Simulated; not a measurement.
Start of a relaxation of monoclinic HfO2 with Y and Ta, 48 sites, prepared with a machine-learned potential:

```xyz
48
Lattice="10.3230 0.0000 0.0000 0.0000 10.4240 0.0000 -0.8983 0.0000 5.2765" Properties=species:S:1:pos:R:3 pbc="T T T"
Y      0.7824     2.4358     3.7498
Hf     0.7873     7.5955     3.7312
Hf     5.9552     2.3761     3.7156
Hf     5.9276     7.6297     3.7298
Hf     3.4916     2.8192     1.5483
Hf     3.4730     8.0702     1.5576
Ta     8.6479     2.8532     1.5155
Hf     8.6405     8.0260     1.5610
Hf     3.0470     4.9927     4.1923
Hf     3.0166    10.2414     4.1832
Hf     8.1716     5.0468     4.1756
Hf     8.2083    10.1749     4.2010
Hf     1.2377     0.2069     1.0712
Hf     1.2945     5.4549     1.1062
Hf     6.3844     0.2130     1.0990
Hf     6.3759     5.4554     1.0851
O     -0.4255     0.7732     4.5086
O     -0.4019     6.0697     4.4950
O      4.7845     0.8786     4.4725
O      4.7584     6.1234     4.4805
O      4.7252     4.2956     0.7888
O      4.6795     9.5264     0.7944
O      9.8379     4.2444     0.8004
O      9.8211     9.4837     0.8347
O      4.2404     3.4933     3.4473
O      4.2196     8.7357     3.4360
O      9.2281     3.5316     3.3342
O      9.3493     8.6467     3.4680
O     -0.1034     1.7105     1.7314
O      0.0163     6.8746     1.8627
O      5.2247     1.7058     1.8490
O      5.1897     6.9342     1.8444
O      1.5101     3.9688     5.2286
O      1.4456     9.0991     5.1470
O      6.6600     3.8796     5.1207
O      6.6008     9.0991     5.1509
O      2.8740     1.3081     0.1621
O      2.8141     6.5885     0.1469
O      7.9653     1.3999     0.2021
O      7.9793     6.5547     0.1421
O      2.3984     1.2159     2.6911
O      2.3732     6.5079     2.7874
O      7.5649     1.2889     2.8011
O      7.4922     6.4588     2.7780
O      1.9670     4.0154     2.4956
O      1.8655     9.1255     2.5061
O      7.0407     3.8930     2.3997
O      7.0575     9.1545     2.5078
```

Computed with PBE (plane waves to 420 eV, PAW). No spin–orbit coupling; the runs are not spin-polarised. Its k-point mesh 2×2×4, Fermi–Dirac width 0.01 eV.

Held fixed: nothing of the cell; free forces relaxed under 0.03 eV/Å.

What does it relax into, and how much energy is released?

The energy falls by 0.092 eV, and the end has space group P1.

```xyz
48
Lattice="10.3479 0.0062 0.0108 0.0063 10.4394 -0.0128 -0.8950 -0.0070 5.2828" Properties=species:S:1:pos:R:3 pbc="T T T"
Y      0.7911     2.4203     3.7565
Hf     0.7931     7.5965     3.7434
Hf     5.9708     2.3750     3.7371
Hf     5.9539     7.6345     3.7435
Hf     3.4981     2.8277     1.5403
Hf     3.4904     8.0852     1.5448
Ta     8.6892     2.8702     1.5213
Hf     8.6618     8.0459     1.5510
Hf     3.0577     4.9949     4.1857
Hf     3.0270    10.2471     4.1728
Hf     8.1943     5.0366     4.1647
Hf     8.2386    10.1970     4.1957
Hf     1.2401     0.2104     1.0853
Hf     1.2992     5.4550     1.1138
Hf     6.4136     0.2237     1.1188
Hf     6.3949     5.4604     1.0944
O     -0.4186     0.7652     4.4935
O     -0.4063     6.0643     4.4932
O      4.7877     0.8874     4.4878
O      4.7705     6.1290     4.4856
O      4.7439     4.3053     0.7822
O      4.7063     9.5493     0.7928
O      9.8663     4.2540     0.7987
O      9.8544     9.5221     0.8417
O      4.2713     3.5075     3.4432
O      4.2449     8.7456     3.4377
O      9.2844     3.5308     3.3284
O      9.3853     8.6626     3.4740
O     -0.0928     1.7309     1.7118
O      0.0170     6.8893     1.8552
O      5.2269     1.7106     1.8559
O      5.2018     6.9438     1.8471
O      1.5109     3.9519     5.2311
O      1.4501     9.1004     5.1669
O      6.6817     3.8679     5.1604
O      6.6236     9.1046     5.1671
O      2.8795     1.3153     0.1555
O      2.8277     6.5947     0.1288
O      8.0033     1.4075     0.1863
O      8.0058     6.5679     0.1295
O      2.4056     1.2224     2.6962
O      2.3876     6.5077     2.7716
O      7.5830     1.2841     2.7820
O      7.5287     6.4737     2.7722
O      1.9669     4.0085     2.5099
O      1.8741     9.1501     2.5265
O      7.0628     3.9211     2.4362
O      7.0741     9.1715     2.5189
```
